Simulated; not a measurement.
Si (diamond structure), cut as (100) film, 9 layers, dihydride; geometry relaxed with PBE. The relaxation kept the symmetry of its start, so a lower minimum of less symmetry isn't excluded. The in-plane lattice is held at the bulk value. With PBE the gap on the k-mesh of the run is 1.23 eV. k-points: Γ-centred 7×7×1 mesh; occupations: Fermi-Dirac, 0.020 eV; spin polarisation not allowed. No spin-orbit coupling.

### Question
What gap does HSE06 run with an electronic-structure code give on the same geometry and mesh?

### Answer
1.83 eV, wider by 0.60 eV.
